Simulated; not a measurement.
Defect: interstitial H in monoclinic ZrO2 strained by +1.5 % along x and y, z held, charge state +1. Method: PBE, PAW (plane waves to 420 eV).

Settings: 96 host sites, the strained lattice (strain from the relaxed PBE one, atoms relaxed), the Γ point alone, smearing 0.01 eV, spin-restricted, no image-charge correction. Energies are static. The charge state is imposed; whether it is stable for some Fermi level was not computed. Sites that were not tried may lie lower.

Barriers: single points on a 2×2×2 k-point mesh shifted by half a step at the bands' geometries.

The step: a concerted move, in which H travels most; the atom moves 1.42 Å along (-0.19, -0.04, -0.22) of the unit cell; the moving atom starts with neighbours O at 0.98, O at 2.17 Å and ends with O at 1.00, O at 1.84, O at 2.10 Å.

Question: Predict the migration barrier of this step from PBE, PAW.

Answer: 0.71 eV forward and 0.32 eV backward. At the saddle the moving atom has neighbours O at 1.24, O at 1.26; Zr at 2.11 Å. The saddle point's order was not checked.
